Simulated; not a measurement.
Start from Pt in the fcc (Cu type) structure (space group Fm-3m, No. 225; a = 3.972 Å; relaxed with 0.1 eV smearing). Axes: x, y, z lie along the cube axes.

(Cell as relaxed with PBE.)

Levels (PAW, earlier PAW set): PBE (420 eV, no spin-orbit coupling); r2SCAN (500 eV, without spin-orbit coupling).

Each level relaxes its own structure.

| base | PBE | r2SCAN |
|---|---|---|
| volume per atom | 15.66 Å³ | 15.31 Å³ |
| lattice parameter a | 3.972 Å | 3.942 Å |
| band gap | zero | zero |

Now apply this change: the cell is stretched by 5.86 % along y with no lateral relaxation, atoms relaxed at fixed cell.

| quantity | PBE | r2SCAN |
|---|---|---|
| energy relative to the base (free energy F) | +45 meV/atom | +48 meV/atom |
| stress (xx, yy, zz, yz, xz, xy; compression positive) | (-10.1, -14.8, -10.1, 0.0, 0.0, 0.0) GPa | (-11.2, -16.0, -11.2, 0.0, 0.0, 0.0) GPa |
| shortest interatomic distance | 2.809 Å | 2.787 Å |

PBE's energy relative to the base lies 2.6 meV/atom below r2SCAN's; PBE's shortest interatomic distance lies 0.0215 Å above r2SCAN's (0.8 %). Neither level is exact; r2SCAN is the comparison here, not a measurement.

The cells carry an imposed strain or load. Stability against distortions was not tested. The final runs are not spin-polarised. Pt lies near a magnetic instability that expansion can trigger; it was not tested.
